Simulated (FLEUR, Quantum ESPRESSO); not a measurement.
A Quantum ESPRESSO input for a self-consistent single point of Si2W (P1, 3 atoms in the cell) (DFT, PBE, plane waves, GBRV 1.5 ultrasoft (PBE) pseudopotentials):

```fortran
&CONTROL
 calculation = 'scf'
 prefix = 'Si2W'
 outdir = './tmp/'
 pseudo_dir = './'
 tprnfor = .true.
 tstress = .true.
/
&SYSTEM
 ibrav = 0
 nat = 3
 ntyp = 2
 ecutwfc = 40
 ecutrho = 320
 occupations = 'smearing'
 smearing = 'fermi-dirac'
 degauss = 0.0073499
/
&ELECTRONS
 conv_thr = 1.0d-10
 mixing_beta = 0.3
/
ATOMIC_SPECIES
Si    28.0850  si_pbe_v1.uspp.F.UPF
W    183.8400  w_pbe_v1.2.uspp.F.UPF
ATOMIC_POSITIONS {crystal}
Si    0.3336250000    0.3391570000    0.0022180000
Si    0.6659380000    0.6631070000   -0.0038040000
W     0.0004370000   -0.0022650000    0.0015850000
K_POINTS {automatic}
7 7 9  0 0 0
CELL_PARAMETERS {bohr}
  -3.0374796323     3.0374796323     7.3718783039
   3.0374796323    -3.0374796323     7.3718783039
   3.0374796323     3.0374796323    -7.3718783039
```

Task: Write the same calculation as an input for FLEUR.

Result: This is the input that was run; spellings and numerical settings could be chosen otherwise.

Input of the input generator:

```
scf Si2W
&input film=f /
-3.0374796323 3.0374796323 7.3718783039
3.0374796323 -3.0374796323 7.3718783039
3.0374796323 3.0374796323 -7.3718783039
1.0
1.0 1.0 1.0

3
14 0.3336250000 0.3391570000 0.0022180000
14 0.6659380000 0.6631070000 -0.0038040000
74 0.0004370000 -0.0022650000 0.0015850000

&comp jspins=1 /
&kpt div1=7 div2=7 div3=9 /
&end /
```

```xml
<?xml version="1.0" encoding="UTF-8" standalone="no"?>
<fleurInput fleurInputVersion="0.39">
   <comment>
      scf Si2W                                                                                            
   </comment>
   <calculationSetup>
      <cutoffs Kmax="3.5" Gmax="14.0" GmaxXC="14.0" numbands="0"/>
      <scfLoop itmax="60" minDistance="0.00001" maxIterBroyd="99" imix="Anderson" alpha="0.05" precondParam="0.0" spinf="2.0"/>
      <coreElectrons ctail="T" frcor="F" kcrel="0" coretail_lmax="0"/>
      <xcFunctional name="pbe" relativisticCorrections="F"/>
      <magnetism jspins="1"/>
      <soc l_soc="F" theta="0.0" phi="0.0" spav="F"/>
      <expertModes spex="0" secvar="F"/>
      <geometryOptimization l_f="T" forcealpha="1.0" forcemix="BFGS" epsdisp="0.00001" epsforce="0.00001"/>
      <ldaU l_linMix="F" mixParam="0.05" spinf="1.0"/>
   </calculationSetup>
   <cell>
      <bzIntegration valenceElectrons="22.0" mode="hist" fermiSmearingEnergy="0.00367493">
         <kPointListSelection listName="default-1"/>
         <!-- k-points included here -->
         <xi:include xmlns:xi="http://www.w3.org/2001/XInclude" href="kpts.xml"> </xi:include>
      </bzIntegration>
      <!-- symmetry operations included here -->
      <xi:include xmlns:xi="http://www.w3.org/2001/XInclude" href="sym.xml"> </xi:include>
      <bulkLattice scale="1.0">
         <bravaisMatrix>
            <row-1>   -3.0374796323000002     3.0374796323000002     7.3718783039000000</row-1>
            <row-2>    3.0374796323000002    -3.0374796323000002     7.3718783039000000</row-2>
            <row-3>    3.0374796323000002     3.0374796323000002    -7.3718783039000000</row-3>
         </bravaisMatrix>
      </bulkLattice>
   </cell>
   <atomSpecies>
      <species name="Silicon (Si)" element="Si" atomicNumber="14">
         <mtSphere radius="2.28" gridPoints="787" logIncrement="0.015"/>
         <atomicCutoffs lmax="8" lnonsphr="6"/>
         <electronConfig flipSpins="F">
            <coreConfig>(1s1/2) (2s1/2) (2p1/2) (2p3/2)</coreConfig>
            <valenceConfig>(3s1/2) (3p1/2) (3p3/2)</valenceConfig>
            <stateOccupation state="(3p1/2)" spinUp="0.3333333333333" spinDown="0.3333333333333"/>
            <stateOccupation state="(3p3/2)" spinUp="0.6666666666667" spinDown="0.6666666666667"/>
         </electronConfig>
         <energyParameters s="3" p="3" d="3" f="4"/>
      </species>
      <species name="Tungsten (W)" element="W" atomicNumber="74">
         <mtSphere radius="2.29" gridPoints="791" logIncrement="0.017"/>
         <atomicCutoffs lmax="8" lnonsphr="6"/>
         <electronConfig flipSpins="F">
            <coreConfig>(1s1/2) (2s1/2) (2p1/2) (2p3/2) (3s1/2) (3p1/2) (3p3/2) (4s1/2) (3d3/2) (3d5/2) (4p1/2) (4p3/2) (4d3/2) (4d5/2) (4f5/2) (4f7/2)</coreConfig>
            <valenceConfig>(5s1/2) (5p1/2) (5p3/2) (6s1/2) (5d3/2) (5d5/2)</valenceConfig>
            <stateOccupation state="(5d3/2)" spinUp="0.8" spinDown="0.8"/>
            <stateOccupation state="(5d5/2)" spinUp="1.2" spinDown="1.2"/>
         </electronConfig>
         <energyParameters s="6" p="6" d="5" f="5"/>
         <lo type="SCLO" l="0" n="5" eDeriv="0"/>
         <lo type="SCLO" l="1" n="5" eDeriv="0"/>
      </species>
   </atomSpecies>
   <atomGroups>
      <atomGroup species="Silicon (Si)">
         <relPos label="                   1">.3336250000 .3391570000 .0022180000</relPos>
         <force calculate="T" relaxXYZ="TTT"/>
      </atomGroup>
      <atomGroup species="Silicon (Si)">
         <relPos label="                   2">-.3340620000 -.3368930000 -.0038040000</relPos>
         <force calculate="T" relaxXYZ="TTT"/>
      </atomGroup>
      <atomGroup species="Tungsten (W)">
         <relPos label="                   3">.0004370000 -.0022650000 .0015850000</relPos>
         <force calculate="T" relaxXYZ="TTT"/>
      </atomGroup>
   </atomGroups>
   <output dos="F" band="F" slice="F">
      <checks vchk="F" cdinf="F"/>
      <bandDOS minEnergy="-.5*Htr" maxEnergy="0.5*Htr" sigma="0.015" storeEVData="T"/>
      <vacuumDOS vacdos="F" integ="F" star="F" nstars="0" locx1="0.0" locy1="0.0" locx2="0.0" locy2="0.0" nstm="0" tworkf="0.0"/>
      <unfoldingBand unfoldBand="F" supercellX="1" supercellY="1" supercellZ="1"/>
      <plotting iplot="0" polar="F">
         <plot TwoD="T" vec1="  1.0  0.0  0.0" vec2="  0.0  1.0  0.0" vec3="  0.0  0.0  1.0" zero="  0.0  0.0  0.0" file="plot"/>
      </plotting>
      <chargeDensitySlicing numkpt="0" minEigenval="0.0" maxEigenval="0.0" nnne="0" pallst="F"/>
      <specialOutput eonly="F"/>
      <magneticCircularDichroism mcd="F" energyLo="-10.0" energyUp="0.0"/>
   </output>
  <!-- We include the file relax.xml here to enable relaxations (see documentation) -->
  <xi:include xmlns:xi="http://www.w3.org/2001/XInclude" href="relax.xml"> <xi:fallback/> </xi:include>
</fleurInput>
```

Basis settings and potentials, where a program has them, do not carry over. This input uses DFT, PBE, all-electron FLAPW (FLEUR), scalar-relativistic valence.

The starting cell comes from a database of computed structures (which also holds hypothetical and non-ambient phases and stackings), without a prior relaxation at this level. Its atoms were displaced at random from the sites of space group no. 139.
